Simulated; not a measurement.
(Al,Ga)2O3: Al$_{11}$GaO$_{18}$

A 30-atom cell of (Al,Ga)2O3 started in the corundum structure, site fractions Al 0.917, Ga 0.083, short-range order -0.09 in the first shell of the mixed sites (0 is random, a negative value favours unlike neighbours), space group P3 at the end, an ordered arrangement that its symmetry holds.

The mixing enthalpy is taken against the end members in the corundum type (which need not be the stable form of Ga2O3), relaxed in the same cell and mesh.

All values below come from PBE (plane waves to 420 eV, PAW). Spin–orbit coupling is left out; PBE gaps are too small against experiment. Its k-point mesh 5×5×2, Fermi–Dirac width 0.01 eV.

The volume per atom comes out as 8.87 Å³, the Al–O bonds is 1.935 Å on average, from 1.863 to 2.008 (66) and the Ga–O bonds is 2.005 Å on average, from 1.925 to 2.085 (6). The mixing enthalpy per site of the mixed sublattice is 9 meV and the departure of the mean lattice parameter from Vegard's line is under 0.15 %, inside the noise of the relaxations. The PBE gap over the mesh and listed points off it is 5.26 eV.

```yaml
crystal:
  lattice:
    - [4.82950, 0.00000, 0.00000]
    - [-2.41475, 4.18247, 0.00000]
    - [0.00000, 0.00000, 13.16859]
  atoms:
    - { symbol: Ga, position: [0.00000, 0.00000, 0.85662] }
    - { symbol: Al, position: [0.66667, 0.33333, 0.18703] }
    - { symbol: Al, position: [0.33333, 0.66667, 0.51874] }
    - { symbol: Al, position: [0.00000, 0.00000, 0.35288] }
    - { symbol: Al, position: [0.66667, 0.33333, 0.68327] }
    - { symbol: Al, position: [0.33333, 0.66667, 0.02011] }
    - { symbol: Al, position: [0.00000, 0.00000, 0.14931] }
    - { symbol: Al, position: [0.66667, 0.33333, 0.48041] }
    - { symbol: Al, position: [0.33333, 0.66667, 0.81254] }
    - { symbol: Al, position: [0.00000, 0.00000, 0.64773] }
    - { symbol: Al, position: [0.66667, 0.33333, 0.98402] }
    - { symbol: Al, position: [0.33333, 0.66667, 0.31494] }
    - { symbol: O, position: [0.02735, 0.66638, 0.41605] }
    - { symbol: O, position: [0.68761, 0.99757, 0.74683] }
    - { symbol: O, position: [0.35934, 0.33192, 0.08432] }
    - { symbol: O, position: [0.63902, 0.97265, 0.41605] }
    - { symbol: O, position: [0.30996, 0.31239, 0.74683] }
    - { symbol: O, position: [0.97259, 0.64066, 0.08432] }
    - { symbol: O, position: [0.97216, 0.33216, 0.58179] }
    - { symbol: O, position: [0.62591, 0.65242, 0.91815] }
    - { symbol: O, position: [0.30597, 0.99984, 0.25032] }
    - { symbol: O, position: [0.66784, 0.64000, 0.58179] }
    - { symbol: O, position: [0.34758, 0.97349, 0.91815] }
    - { symbol: O, position: [0.00016, 0.30613, 0.25032] }
    - { symbol: O, position: [0.36000, 0.02784, 0.58179] }
    - { symbol: O, position: [0.02651, 0.37409, 0.91815] }
    - { symbol: O, position: [0.69387, 0.69403, 0.25032] }
    - { symbol: O, position: [0.33362, 0.36098, 0.41605] }
    - { symbol: O, position: [0.00243, 0.69004, 0.74683] }
    - { symbol: O, position: [0.66808, 0.02741, 0.08432] }
```
